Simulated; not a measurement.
**A computed series for BaHCl: pressure series**

The parent structure is BaHCl (space group P4/nmm, No. 129; a = 4.400 Å, c = 7.237 Å).

Cell and atoms are relaxed at each pressure.

The values are results of DFT with r2SCAN, PAW potentials and a 500 eV plane-wave cutoff, scalar-relativistic without spin-orbit coupling, not measurements.

| P (GPa) | V (Å³/atom) |
|---|---|
| -2.00 | 24.903 |
| -1.00 | 24.059 |
| 3.00 | 21.720 |
| 7.01 | 20.185 |
| 15.01 | 18.169 |
| 30.00 | 15.963 |
| 50.00 | 14.230 |
| 75.00 | 12.839 |

**Question.** Fit a third-order Birch–Murnaghan equation of state.

**Answer.** Least squares on P(V) = (3B₀/2)[(V₀/V)^(7/3) − (V₀/V)^(5/3)]·[1 + (3/4)(B₀′ − 4)((V₀/V)^(2/3) − 1)] gives V₀ = 23.34 Å³/atom, B₀ = 36 GPa and B₀′ = 4.2.

Between the base and pressure 3 GPa the gap moves from 3.79 eV to 3.53 eV, a mean slope of -88 meV/GPa.

Load acts through the strain it causes; cell and atoms are relaxed under it. Whether these cells are dynamically stable was not tested. Competing high-pressure phases were not computed.
